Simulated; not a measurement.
Several settings converged on MnO (R3m, 4 atoms in the cell)

```yaml
crystal:
  lattice:
    - [4.41780, 2.20890, 2.20890]
    - [2.20890, 4.41780, 2.20890]
    - [2.20890, 2.20890, 4.41780]
  atoms:
    - { symbol: Mn, position: [0.00327, 0.00327, 0.00327], spin: 5.0 }
    - { symbol: Mn, position: [0.50000, 0.50000, 0.50000], spin: -5.0 }
    - { symbol: O, position: [0.25000, 0.25000, 0.25000] }
    - { symbol: O, position: [0.75000, 0.75000, 0.75000] }
```
(The spins are starting values, not results.)

Base method: PBE+U (plane waves, PAW).

Base settings: basis.ecutwfc = 30.9 Ry; kpoints.mp_grid.grid = 6 6 6; hamiltonian.xc = pbe; hamiltonian.pseudopotentials = {kind: paw} (the program's default PAW files); hamiltonian.hubbard.sites = [{species: Mn, l: d, u_eff: 3.9}] eV; magnetization.spin_polarized = true; scf.occupations.method = fermi_dirac; scf.occupations.width = 0.0007 Ry.

The count of work is k-points × plane waves × bands × iterations; it is no time. 

**The cutoff for other potential files**

Level: DFT, PBE+U, plane waves, harder PAW files (source: dft).

In this ladder: hamiltonian.pseudopotentials = {kind: paw, source: dft}.

The second cell is the first with its lattice scaled by 0.98.

The mesh stays at the base's, so the ladder's end is converged at best in this setting alone.

The first pressure column holds the program's estimate of the finite-basis (Pulay) stress, which hides part of the cutoff error; the other is without it.

Only quantities that move along the ladder and can be compared are tabulated.

These are the values that this program gave, and no reference: magnets with a U can end in a higher state.

```tsv
basis.ecutwfc	free energy less the last step's (meV/atom)	energy of the compressed cell less the first (meV/atom)	pressure (GPa)	pressure without the Pulay estimate (GPa)	largest difference of a force vector from the last step's (eV/Å)	count of work / last
30.9 Ry	1363.91	59.16	10.44	-81.06	0.062	0.11
37.5 Ry	325.40	60.70	9.27	-16.97	0.019	0.14
47.8 Ry	29.17	63.49	10.19	6.72	0.001	0.21
58.1 Ry	1.92	63.40	10.12	9.82	0.000	0.28
68.4 Ry	0.46	63.36	10.11	10.10	0.000	0.36
82 Ry	0.28	63.35	10.11	10.10	0.000	0.48
102.5 Ry	0.15	63.34	10.11	10.10	0.000	0.67
136.7 Ry	0.00	63.33	10.10	10.10	0.000	1.0
```

Coarsest basis.ecutwfc that holds the pressure within 0.1 GPa of the last step, with all finer ones: 47.8 Ry, at 0.21 of the last step's count of work; the step before is off by 0.83 GPa.

Coarsest basis.ecutwfc that holds the energy of the compressed cell less the first within 1 meV/atom of the last step, with all finer ones: 47.8 Ry, at 0.21 of the last step's count of work; the step before is off by 2.6 meV/atom.

Coarsest basis.ecutwfc that holds the forces within 0.01 eV/Å of the last step, with all finer ones: 47.8 Ry, at 0.21 of the last step's count of work; the step before is off by 0.019 eV/Å.

The energy difference between the two cells stays within 1 meV/atom of the last step's from 47.8 Ry on, the total only from 68.4 Ry on: much of the error is common to both cells and cancels.

At the lowest cutoff the pressure without the Pulay estimate lies 91.2 GPa under the last step's, the usual sign of Pulay stress in an incomplete plane-wave basis.

**The density cutoff**

The second cell is the first with its lattice scaled by 0.98.

The mesh stays at the base's, so the ladder's end is converged at best in this setting alone.

Only quantities that move along the ladder and can be compared are tabulated.

These are the values that this program gave, and no reference: magnets with a U can end in a higher state.

```csv
basis.ecutrho_ratio,free energy less the last step's (meV/atom),energy of the compressed cell less the first (meV/atom),pressure (GPa)
2,-1.77,62.18,10.48
3,0.11,63.11,10.06
4,0.01,63.15,10.08
5,0.00,63.15,10.08
6,0.00,63.15,10.08
8,0.00,63.15,10.08
10,0.00,63.15,10.08
12,0.00,63.15,10.08
16,0.00,63.15,10.08
```

Coarsest basis.ecutrho_ratio that holds the pressure within 0.2 GPa of the last step, with all finer ones: 3; the step before is off by 0.41 GPa.

Coarsest basis.ecutrho_ratio that holds the free energy within 0.5 meV/atom of the last step, with all finer ones: 3; the step before is off by 1.8 meV/atom.

Coarsest basis.ecutrho_ratio that holds the energy of the compressed cell less the first within 0.2 meV/atom of the last step, with all finer ones: 3; the step before is off by 0.97 meV/atom.

The energy difference between the two cells stays within 1 meV/atom of the last step's from 2 on, the total only from 3 on: much of the error is common to both cells and cancels.

On the base run: the starting cell has typed, rounded lattice constants, without a prior relaxation at this level. Its lattice was rescaled by up to half a per cent. One atom was moved a little off its site on purpose. The magnetic order is the one reached from the typed start; others were not searched systematically. With U or open f shells several self-consistent states can exist. In the base run, with a pressure of about 10 GPa the cell is away from its equilibrium volume at this level.

Keys are those of the program.
